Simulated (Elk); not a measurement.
A self-consistent single point of TaN in the zinc-blende structure (F-43m, 2 atoms in the cell), which is not its stable phase, with Elk.

Method of the run: Elk 10.2.4 with PBEsol, all-electron FP-LAPW, Elk's shipped species files, APW+lo basis with extra local orbitals.

```
TaN
1.0
    0.00000     2.38111     2.38111
    2.38111     0.00000     2.38111
    2.38111     2.38111     0.00000
Ta N
1 1
Direct
  0.00000   0.00000   0.00000
  0.75000   0.75000   0.75000
```

Reference input (self-consistent single point, DFT, PBEsol, all-electron FP-LAPW, Elk's shipped species files, APW+lo basis with extra local orbitals): xctype = 22; rgkmax = 8; swidth = 0.00183747 Ha; ngridk = 14 14 14; gmaxvr = 16 1/bohr; nxlo = 2; lorbcnd = true; lmaxi = 3; maxscl = 100. This run's input differs from it in these lines:

```diff
@@ -10,3 +10,3 @@
 gmaxvr
-  16.0
+  7.1
```

Output (repeated stretches shortened):

```
│ Self-consistent loop started │
│ Loop number : 1 │
 total energy                :     -13833.0454187
│ Loop number : 2 │
 total energy                :     -15632.6766536
RMS change in Kohn-Sham potential (target) :    1.391207969     (  0.1000000000E-05)
Absolute change in total energy (target)   :    1799.631235     (  0.1000000000E-03)
│ Loop number : 3 │
 total energy                :     -15665.7302759
RMS change in Kohn-Sham potential (target) :    1.344927338     (  0.1000000000E-05)
Absolute change in total energy (target)   :    482.9614310     (  0.1000000000E-03)
│ Loop number : 4 │
   [... lines left out ...]
Absolute change in total energy (target)   :   0.3677698433E-02 (  0.1000000000E-03)
│ Loop number : 16 │
 total energy                :     -15676.1700964
RMS change in Kohn-Sham potential (target) :   0.2713525744E-05 (  0.1000000000E-05)
Absolute change in total energy (target)   :   0.6227484591E-03 (  0.1000000000E-03)
│ Loop number : 17 │
 total energy                :     -15676.1698631
RMS change in Kohn-Sham potential (target) :   0.8473964989E-06 (  0.1000000000E-05)
Absolute change in total energy (target)   :   0.7760642438E-04 (  0.1000000000E-03)
Convergence targets achieved

│ Loop number : 18 │

Energies :
 Fermi                       :     0.442005285147
 total energy                :     -15676.1698750

Density of states at Fermi energy :    32.72097932
 (states/Hartree/unit cell)

Estimated indirect band gap :   0.2601871124E-02
 from k-point    124 to k-point     35
Estimated direct band gap   :   0.1362020073E-01
 at k-point      3

Charges :
 core                        :    48.00000000
 valence                     :    32.00000000
 interstitial                :    3.921498216
 muffin-tins (core leakage)
  species :    1 (Ta)
   atom    1                 :    70.39120131     (  0.6541656241E-05)
  species :    2 (N)
   atom    1                 :    5.687300477     (  0.4236858489E-05)
 total in muffin-tins        :    76.07850178
 total calculated charge     :    79.99379754
 total charge                :    80.00000000
 error                       :   0.6202456139E-02

│ Self-consistent loop stopped │
```

The run converged in 18 iterations. The count includes the last loop, which Elk runs after its targets are met. Elk raised gmaxvr from the 7.1 1/bohr in the input to 8.32 1/bohr, twice the largest \|G+k\| of the basis. With that cutoff the free energy lies 20.8 meV/atom below the reference run's, a numerical effect of the coarser grid for density and potential.

The starting cell comes from a database of computed structures (which also holds hypothetical and non-ambient phases and stackings), without a prior relaxation at this level. Spin-orbit coupling is off. Spin polarisation is off. Values depend on the basis (sphere radii, cutoffs, local orbitals), which need not be converged. The log's line on a gap gives a spacing of levels on this mesh, which the program prints for metals too.

Cost on one core of a shared machine: roughly 4 min.
